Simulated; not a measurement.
Worked example: self-consistent single point of MnO (Fm-3m, 4 atoms in the cell) in the unnamed code.

Method of the run: LDA (PW92), PAW files made with PBE (plane waves; the unnamed code).

```yaml
crystal:
  lattice:
    - [4.42446, 2.21223, 2.21223]
    - [2.21223, 4.42446, 2.21223]
    - [2.21223, 2.21223, 4.42446]
  atoms:
    - { symbol: Mn, position: [0.00000, 0.00000, 0.00000], spin: 5.0 }
    - { symbol: Mn, position: [0.50000, 0.50000, 0.50000], spin: -5.0 }
    - { symbol: O, position: [0.25000, 0.25000, 0.25000] }
    - { symbol: O, position: [0.75000, 0.75000, 0.75000] }
```
(The spins are starting values, not results.)

Reference input (self-consistent single point, DFT, PBE, plane waves, PAW files): kpoints.mp_grid.grid = 12 12 12; hamiltonian.xc = pbe; hamiltonian.pseudopotentials = {kind: paw} (the program's default PAW files); magnetization.spin_polarized = true; scf.occupations.method = gaussian; scf.occupations.width = 0.0015 Ry. This run's input differs from it in these lines:

Unnamed-code input:
```diff
@@ -14,3 +14,3 @@
 hamiltonian:
-  xc: pbe
+  xc: lda
   pseudopotentials: { paw: { folder: ./paw }, kind: paw }
```

Output, abridged:

```
SCF iter   1: F=—  HF=-8792.878165 eV  |F-HF|=—  |Δ(HF+E_count)|=         —  Δρ=9.58e-2 (↑9.58e-2 ↓9.58e-2)  dr2=1.29e1  dr2_m=1.36e-1  M=0.000 μB ∫|m|=8.667 μB  β_m=0.30  ethr=3.10e-3  ⟨swp⟩=5.0  Hψ=22211  notcnv=0  defer=20
Mixer restart at iter 1: flushing history
all-band conjugate gradients solve this SCF's bands
preconditioner: auto → none
   [... lines left out ...]
SCF iter   8: F=—  HF=-8792.029162 eV  |F-HF|=—  |Δ(HF+E_count)|=   2.26e-7  Δρ=6.87e-6 (↑6.87e-6 ↓6.87e-6)  dr2=2.58e-8  dr2_m=1.09e-8  M=0.000 μB ∫|m|=8.886 μB  β_m=0.85  ethr=3.24e-8  ⟨swp⟩=2.0  Hψ=7232  notcnv=0  defer=911
SCF iter   9: F=-8792.029162 eV  HF=-8792.029162 eV  |F-HF|=3.95e-10  |Δ(HF+E_count)|=   1.21e-8  Δρ=1.06e-6 (↑1.06e-6 ↓1.06e-6)  dr2=6.73e-10  dr2_m=1.28e-10  M=0.000 μB ∫|m|=8.886 μB  ethr=6.14e-11  ⟨swp⟩=7.0  Hψ=27315  notcnv=0
SCF 1 converged in 9 iterations: F = -8792.029162 eV  dr2 = 6.73e-10
Magnetization: 0.0000 μB (21.0000 up, 21.0000 down)
Absolute magnetization: 8.8880 μB (∫|ρ↑−ρ↓|, with the PAW one-centre terms)
Spin contamination: 4.6424 ħ² per cell (⟨S²⟩ above its minimum at these occupations)
Per-site moments (μB) at R_I (Å): [(3.985629877855805, 0.912544875), (-3.985629877855805, 0.912544875), (2.5730566978663603e-16, 0.912544875), (-2.4074346414348674e-16, 0.912544875)]
Free energy (F): -8792.029162 eV
Internal energy: -8792.029162 eV  (E = F + TS)
E sigma→0 (E₀):  -8792.029162 eV
Fermi energy:    12.898001 eV
--- Forces (eV/Å), atoms counted from 1 ---
  atom   1  Mn    -0.00000000    -0.00000000    -0.00000000
   [... zero for the other atoms too ...]
--- Stress (GPa, compression-positive) ---
      -12.261379      -1.892992      -1.892992
       -1.892992     -12.261379      -1.892992
       -1.892992      -1.892992     -12.261379
  P = ⅓ Tr σ = -12.2614 GPa (-122.614 kbar)
  The stress holds the Pulay correction. Without it, at fixed plane waves, as pw.x and ABINIT print it: P = -12.8224 GPa
```

The run converged in 9 iterations. Against the reference run the pressure goes from 1.62 to -12.26 GPa and the gap on the mesh goes from 0.892 to 0.762 eV.

The starting cell has typed, rounded lattice constants, without a prior relaxation at this level. Its lattice was rescaled by a random factor within 2.5 % of one. The magnetic order is the one reached from the typed start; others were not searched systematically. With a pressure of about -12 GPa the cell is away from its equilibrium volume at this level. The unnamed code's pressure includes its estimate of the finite-basis (Pulay) stress. Without the estimate this run gives -12.82 GPa.
